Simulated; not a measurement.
Worked example: self-consistent single point of BW2 (I4, 6 atoms in the cell) in the unnamed code.

Method: PBEsol, default PAW files made with PBE (plane waves; the unnamed code).

```xyz
6
Lattice="-2.7697 2.7697 2.3710 2.7697 -2.7697 2.3710 2.7697 2.7697 -2.3710" Properties=species:S:1:pos:R:3 pbc="T T T"
B      0.0000     0.0000     1.2355
B      0.0000     0.0000     3.5565
W      1.8263     0.9434     2.3710
W      0.9434     1.8263     0.0000
W     -0.9434     1.8263     2.3710
W      3.7131     0.9434     0.0000
```

Reference input (self-consistent single point, DFT, PBEsol, plane waves, default PAW files made with PBE): basis.ecutwfc = 30.9 Ry; kpoints.mp_grid.grid = 8 8 8; hamiltonian.xc = pbesol; hamiltonian.pseudopotentials = {kind: paw} (the program's default PAW files); scf.occupations.method = gaussian; scf.occupations.width = 0.0073 Ry. This run's input differs from it in these lines:

```diff
@@ -24,3 +24,3 @@
     method: gaussian
-    width: 0.0073 Ry
+    width: 0.0015 Ry
 output:
```

The program printed (abridged):

```
SCF iter   1: F=—  HF=-41333.393507 eV  |F-HF|=—  |Δ(HF+E_count)|=         —  Δρ=5.73e-3  dr2=2.11e-2  ethr=1.77e-3  ⟨swp⟩=6.2  Hψ=11904  notcnv=0  defer=2
all-band conjugate gradients solve this SCF's bands
preconditioner: auto → Kerker (q_TF=auto, 2.657 Å⁻¹)
SCF iter   2: F=—  HF=-41333.389949 eV  |F-HF|=—  |Δ(HF+E_count)|=   3.56e-3  Δρ=3.22e-3  dr2=6.29e-3  ethr=3.41e-5  ⟨swp⟩=1.6  Hψ=3692  notcnv=0  defer=69
   [... lines left out ...]
SCF iter   4: F=—  HF=-41333.388609 eV  |F-HF|=—  |Δ(HF+E_count)|=   8.53e-6  Δρ=4.45e-5  dr2=1.09e-6  ethr=7.20e-8  ⟨swp⟩=2.1  Hψ=4069  notcnv=0  defer=69
iter 5 did not close the SCF: its close was put off for the readings that it lacked (scf_convergence_deferred on its scf_iter line)
SCF iter   5: F=-41333.388609 eV  HF=-41333.388609 eV  |F-HF|=1.36e-8  |Δ(HF+E_count)|=   1.95e-7  Δρ=7.51e-6  dr2=3.15e-8  ethr=1.76e-9  ⟨swp⟩=2.0  Hψ=3946  notcnv=0  defer=69
SCF iter   6: F=-41333.388609 eV  HF=-41333.388609 eV  |F-HF|=1.53e-10  |Δ(HF+E_count)|=   9.88e-9  Δρ=8.16e-7  dr2=3.23e-10  ethr=5.09e-11  ⟨swp⟩=7.1  Hψ=10887  notcnv=0
SCF 1 converged in 6 iterations: F = -41333.388609 eV  dr2 = 3.23e-10
Free energy (F): -41333.388609 eV
Internal energy: -41333.387253 eV  (E = F + TS)
E sigma→0 (E₀):  -41333.387931 eV
Entropy (-TS):   -0.001355 eV (-0.226 meV/atom)
Fermi energy:    21.879483 eV
--- Forces (eV/Å), atoms counted from 1 ---
  atom   1  B      0.00000000    -0.00000000    -0.26088618
  atom   2  B     -0.00000000     0.00000000    -0.06497562
  atom   3  W      0.11502374     0.14046612     0.08146526
  atom   4  W     -0.11502374    -0.14046612     0.08146526
  atom   5  W     -0.14046612     0.11502374     0.08146526
  atom   6  W      0.14046612    -0.11502374     0.08146526
--- Stress (GPa, compression-positive) ---
        0.464790      -0.000000       0.000000
        0.000000       0.464790       0.000000
        0.000000       0.000000       0.414066
  P = ⅓ Tr σ = 0.4479 GPa (4.479 kbar)
  The stress holds the Pulay correction. Without it, at fixed plane waves, as pw.x and ABINIT print it: P = 0.3396 GPa
```

The run converged in 6 iterations. Against the reference run the free energy rises by 1.8 meV/atom, the pressure moves little (0.44 to 0.45 GPa) and the largest force hardly changes (0.263 to 0.261 eV/Å). These two figures hide larger shifts: the in-plane force on atom 3 (W) goes from (0.142, 0.102) to (0.115, 0.140) eV/Å, and the stress from 0.36 to 0.46 GPa along x and y and from 0.59 to 0.41 GPa along z, which nearly cancels in the pressure. Both runs use the same 8×8×8 mesh, so they don't show that forces and stress are converged with the k-mesh at either width.

The starting cell comes from a database of computed structures (which also holds hypothetical and non-ambient phases and stackings), without a prior relaxation at this level. Its lattice was rescaled by up to half a per cent. One B atom was moved a little off its site along z on purpose, which lowers the symmetry from I4/mcm to I4. Spin polarisation is off. The unnamed code's pressure includes its estimate of the finite-basis (Pulay) stress.

Keys are those of the unnamed code.
